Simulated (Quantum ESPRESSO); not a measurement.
Quantum ESPRESSO run on Na2Se (Fm-3m, 3 atoms in the cell): self-consistent single point.

Level of theory: PBEsol, GBRV 1.5 ultrasoft (PBESOL) pseudopotentials (plane waves; Quantum ESPRESSO).

The change in words: lattice scaled by 1.015; ecutwfc: 40 Ry → 24 Ry; ecutrho: 200 Ry → 120 Ry. Reference geometry:
```yaml
crystal:
  lattice:
    - [0.00000, 3.40450, 3.40450]
    - [3.40450, 0.00000, 3.40450]
    - [3.40450, 3.40450, 0.00000]
  atoms:
    - { symbol: Na, position: [0.25000, 0.25000, 0.25000] }
    - { symbol: Na, position: [0.75000, 0.75000, 0.75000] }
    - { symbol: Se, position: [0.00000, 0.00000, 0.00000] }
```

Reference input (self-consistent single point, DFT, PBEsol, plane waves, GBRV 1.5 ultrasoft (PBESOL) pseudopotentials): ecutwfc = 40 Ry; ecutrho = 200 Ry; occupations = smearing; smearing = marzari-vanderbilt; degauss = 0.0073499 Ry; potentials = {Na: na_pbesol_v1.5.uspp.F.UPF, Se: se_pbesol_v1.uspp.F.UPF}; K_POINTS = automatic 8 8 8 0 0 0; conv_thr = 1e-09 Ry; mixing_beta = 0.3. This run's input differs from it in these lines:

```diff
@@ -12,4 +12,4 @@
  ntyp = 2,
- ecutwfc = 40,
- ecutrho = 200,
+ ecutwfc = 24,
+ ecutrho = 120,
  occupations = 'smearing',
@@ -26,5 +26,5 @@
 CELL_PARAMETERS {bohr}
-   0.0000000000     6.4335725913     6.4335725913
-   6.4335725913     0.0000000000     6.4335725913
-   6.4335725913     6.4335725913     0.0000000000
+   0.0000000000     6.5300771250     6.5300771250
+   6.5300771250     0.0000000000     6.5300771250
+   6.5300771250     6.5300771250     0.0000000000
 ATOMIC_POSITIONS {crystal}
```

Output (repeated stretches shortened):

```
     Self-consistent Calculation

     iteration #  1     ecut=    24.00 Ry     beta= 0.30

     Threshold (ethr) on eigenvalues was too large:
     Diagonalizing with lowered threshold

     total energy              =    -233.67212200 Ry
     estimated scf accuracy    <       0.14805657 Ry

     iteration #  2     ecut=    24.00 Ry     beta= 0.30

     total energy              =    -233.67930952 Ry
     estimated scf accuracy    <       0.02124260 Ry

     iteration #  3     ecut=    24.00 Ry     beta= 0.30

     total energy              =    -233.68227381 Ry
     estimated scf accuracy    <       0.00311374 Ry

   [... 6 blocks of this kind left out ...]

     iteration # 10     ecut=    24.00 Ry     beta= 0.30

     total energy              =    -233.68246510 Ry
     estimated scf accuracy    <       0.00000001 Ry

     iteration # 11     ecut=    24.00 Ry     beta= 0.30
     End of self-consistent calculation

     the Fermi energy is     2.6660 ev

!    total energy              =    -233.68246512 Ry
     estimated scf accuracy    <          2.6E-10 Ry
     smearing contrib. (-TS)   =      -0.00000000 Ry
     internal energy E=F+TS    =    -233.68246512 Ry

     convergence has been achieved in  11 iterations

     Forces acting on atoms (cartesian axes, Ry/au):

     atom    1 type  1   force =    -0.00000000    0.00000000   -0.00000000
   [... zero for the other atoms too ...]

     Total force =     0.000000     Total SCF correction =     0.000000

          total   stress  (Ry/bohr**3)                   (kbar)     P=     -292.44
  -0.00198798  -0.00000000   0.00000000         -292.44       -0.00        0.00
  -0.00000000  -0.00198798   0.00000000           -0.00     -292.44        0.00
   0.00000000   0.00000000  -0.00198798            0.00        0.00     -292.44

   JOB DONE.
```

The run converged in 11 iterations. Against the reference run the free energy goes up by 811 meV/atom, the pressure goes from -0.32 to -29.24 GPa and the gap on the mesh goes from 1.952 to 1.841 eV. Most of the change in energy and pressure is an artefact of the cutoff of 24 Ry, which is too low for these potentials (incomplete basis and Pulay stress), and not the material's response to the small stretch.

The starting cell comes from a database of published, mostly measured structures (it also holds non-ambient and calculated ones), without a prior relaxation at this level. For this run, on top of that: lattice scaled by 1.015.
